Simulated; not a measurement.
Structures of equal composition on the (100) surface of rock-salt TiC: Nb on all Ti sites of the second plane; Nb on all Ti sites of the top plane. The slabs share one bottom face, and each structure is named by its start. These are constructed structures in small cells; real faces may alloy, dewet or reconstruct in larger ones, and not all known structures of the face are among them. Slabs of about 10 Å with all that they carry, Fermi-Dirac smearing of 0.1 eV. Bottom of the slabs: a bare face, its two planes held. Relaxed from the named starts with such symmetry as they have, on meshes of like density; energies extrapolated to zero smearing; no spin-orbit coupling, no U. Spin-polarised runs, if any, are marked in brackets, and their order is one that fits the cell; the others ran without spin.

Host crystal: rock-salt TiC, a metal or without a clear band gap (PBE).

These are r2SCAN, at the PBE geometry (plane waves to 500 eV, PAW) values and carry that method's errors.

Rank these by energy per 1x1 cell (lowest first), as r2SCAN, at the PBE geometry gives it.

Nb on all Ti sites of the top plane (0.000 eV), Nb on all Ti sites of the second plane (0.307 eV)
